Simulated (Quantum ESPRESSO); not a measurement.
A user runs Quantum ESPRESSO on CoGa (P1, 2 atoms in the cell) and asks whether the run is sound. The aim is a self-consistent single point with DFT, revPBE, plane waves, PSlibrary PAW (PBE) pseudopotentials.

Cell that was meant: a = 2.8800 Å, b = 2.8800 Å, c = 2.8800 Å, α = 90.00°, β = 90.00°, γ = 90.00°.

Part of the input:

```fortran
   occupations = 'smearing'
   smearing = 'gauss'
   degauss = 0.0099958
   tot_charge = 1
   input_dft = 'revpbe'
/
&electrons
```

Output (repeated stretches shortened):

```
     file Ga.pbe-dn-kjpaw_psl.1.0.0.UPF: wavefunction(s)  4S renormalized
   [... lines left out ...]
         2        Co     tau(   2) = (   0.0056260  -0.0054740  -0.0077660  )

     number of k points=   260  Gaussian smearing, width (Ry)=  0.0100

     Number of k-points >= 100: set verbosity='high' to print them.

     Dense  grid:    23583 G-vectors     FFT dimensions: (  36,  36,  36)

     Smooth grid:    12893 G-vectors     FFT dimensions: (  30,  30,  30)

     Initial potential from superposition of free atoms

     starting charge      21.9969, renormalised to      21.0000
     Self-consistent Calculation

     iteration #  1     ecut=    70.00 Ry     beta= 0.70

     total energy              =    -440.71291012 Ry
     estimated scf accuracy    <       1.31452147 Ry

     iteration #  2     ecut=    70.00 Ry     beta= 0.70

     total energy              =    -439.82943282 Ry
     estimated scf accuracy    <      15.66637306 Ry

     iteration #  3     ecut=    70.00 Ry     beta= 0.70

     total energy              =    -441.56137886 Ry
     estimated scf accuracy    <       0.01862674 Ry

   [... 10 blocks of this kind left out ...]

     iteration # 14     ecut=    70.00 Ry     beta= 0.70

     total energy              =    -441.59317577 Ry
     estimated scf accuracy    <          2.8E-09 Ry

     iteration # 15     ecut=    70.00 Ry     beta= 0.70
     End of self-consistent calculation

     Number of k-points >= 100: set verbosity='high' to print the bands.

     the Fermi energy is    13.2688 ev

!    total energy              =    -441.59317577 Ry
     estimated scf accuracy    <          9.1E-11 Ry
     smearing contrib. (-TS)   =      -0.00239861 Ry
     internal energy E=F+TS    =    -441.59077717 Ry

     convergence has been achieved in  15 iterations

     Forces acting on atoms (cartesian axes, Ry/au):

     atom    1 type  1   force =     0.00964395   -0.00938669   -0.01326379
     atom    2 type  2   force =    -0.00964395    0.00938669    0.01326379

     Total force =     0.026722     Total SCF correction =     0.000003

          total   stress  (Ry/bohr**3)                   (kbar)     P=    -1129.32
  -0.00767529  -0.00001144  -0.00001615        -1129.07       -1.68       -2.38
  -0.00001144  -0.00767497   0.00001572           -1.68    -1129.03        2.31
  -0.00001615   0.00001572  -0.00768072           -2.38        2.31    -1129.87

   JOB DONE.
```

Task: Is this run sound? If not, what is wrong?

Result: The run is not sound. The fault is an unintended net charge. A charged periodic cell changes the electron count and is neutralised by a uniform background, so energy, forces and pressure belong to another system. To fix it, remove the charge. The run converged in 15 iterations without an error; against the sound input the pressure goes from 3.94 to -112.9 GPa and the largest force goes from 0.417 to 0.486 eV/Å.

An input that runs soundly differs in these lines (not the only fix; some lines may just follow from the change or write a value another way):
```diff
-   tot_charge = 1
```

With that input, the run converged in 12 iterations: free energy E − TS -5994.2136 eV; Fermi level (on the code's own zero) 14.90 eV; pressure 3.94 GPa; largest force (vector length) 0.417 eV/Å (DFT, revPBE, plane waves, PSlibrary PAW (PBE) pseudopotentials).

On the sound input: the starting cell has typed, rounded lattice constants, without a prior relaxation at this level. Its atoms were displaced at random from the sites of space group no. 221. Spin polarisation is off. With a pressure of about 4 GPa the cell is away from its equilibrium volume at this level.
